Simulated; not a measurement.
Worked example: self-consistent single point of GaAs (R3m, 2 atoms in the cell) in the unnamed code.

Method: PBEsol, default PAW files made with PBE (plane waves; the unnamed code).

```yaml
crystal:
  lattice:
    - [0.00000, 2.83913, 2.83913]
    - [2.83913, 0.00000, 2.83913]
    - [2.83913, 2.83913, 0.00000]
  atoms:
    - { symbol: Ga, position: [0.00508, 0.00508, 0.00508] }
    - { symbol: As, position: [0.25000, 0.25000, 0.25000] }
```

Reference input (self-consistent single point, DFT, PBEsol, plane waves, default PAW files made with PBE): basis.ecutwfc = 420 eV; kpoints.mp_grid.grid = 8 8 8; hamiltonian.xc = pbesol; hamiltonian.pseudopotentials = {kind: paw} (the program's default PAW files); scf.occupations.method = fermi_dirac; scf.occupations.width = 0.02 eV. This run's input differs from it in these lines:

Unnamed-code input:
```diff
@@ -10,3 +10,3 @@
 basis:
-  ecutwfc: 420.0
+  ecutwfc: 295.0
 kpoints:
```

Output, abridged:

```
SCF iter   1: F=—  HF=-8556.620136 eV  |F-HF|=—  |Δ(HF+E_count)|=         —  Δρ=3.69e-3  dr2=8.48e-3  ethr=1.77e-3  ⟨swp⟩=6.0  Hψ=5211  notcnv=0
all-band conjugate gradients solve this SCF's bands
preconditioner: auto → none
SCF iter   2: F=—  HF=-8556.602798 eV  |F-HF|=—  |Δ(HF+E_count)|=   1.73e-2  Δρ=3.36e-3  dr2=2.74e-3  ethr=3.03e-5  ⟨swp⟩=2.0  Hψ=2860  notcnv=0
SCF iter   3: F=—  HF=-8556.602505 eV  |F-HF|=—  |Δ(HF+E_count)|=   2.93e-4  Δρ=9.67e-4  dr2=2.58e-4  ethr=9.79e-6  ⟨swp⟩=2.0  Hψ=2007  notcnv=0
SCF iter   4: F=—  HF=-8556.602517 eV  |F-HF|=—  |Δ(HF+E_count)|=   1.19e-5  Δρ=4.00e-4  dr2=9.48e-5  ethr=9.21e-7  ⟨swp⟩=2.0  Hψ=1755  notcnv=0
SCF iter   5: F=—  HF=-8556.602469 eV  |F-HF|=—  |Δ(HF+E_count)|=   4.82e-5  Δρ=3.71e-5  dr2=5.64e-7  ethr=3.39e-7  ⟨swp⟩=2.3  Hψ=1925  notcnv=0
SCF iter   6: F=-8556.602469 eV  HF=-8556.602469 eV  |F-HF|=3.24e-8  |Δ(HF+E_count)|=   2.28e-7  Δρ=8.04e-6  dr2=1.56e-8  ethr=3.57e-10  ⟨swp⟩=5.0  Hψ=5267  notcnv=0
SCF 1 converged in 6 iterations: F = -8556.602469 eV  dr2 = 1.56e-8
Free energy (F): -8556.602469 eV
Internal energy: -8556.602466 eV  (E = F + TS)
E sigma→0 (E₀):  -8556.602467 eV
Entropy (-TS):   -0.000003 eV (-0.002 meV/atom)
Fermi energy:    8.087249 eV
--- Forces (eV/Å), atoms counted from 1 ---
  atom   1  Ga    -0.27747760    -0.27747760    -0.27747760
  atom   2  As     0.27747914     0.27747914     0.27747914
--- Stress (GPa, compression-positive) ---
       -0.677767       0.729792       0.729792
        0.729792      -0.677767       0.729792
        0.729792       0.729792      -0.677767
  P = ⅓ Tr σ = -0.6778 GPa (-6.778 kbar)
  The stress holds the Pulay correction. Without it, at fixed plane waves, as pw.x and ABINIT print it: P = -8.9261 GPa
```

The run converged in 6 iterations. Against the reference run the free energy rises by 120 meV/atom, the pressure moves little (-0.63 to -0.68 GPa), the largest force hardly changes (0.484 to 0.481 eV/Å) and the gap on the mesh goes from 0.259 to 0.249 eV.

The starting cell has typed, rounded lattice constants, without a prior relaxation at this level. Its lattice was rescaled by up to half a per cent. One atom was moved a little off its site on purpose. The unnamed code's pressure includes its estimate of the finite-basis (Pulay) stress. Without the estimate this run gives -8.93 GPa. The cutoff lies below the one recommended for these files.
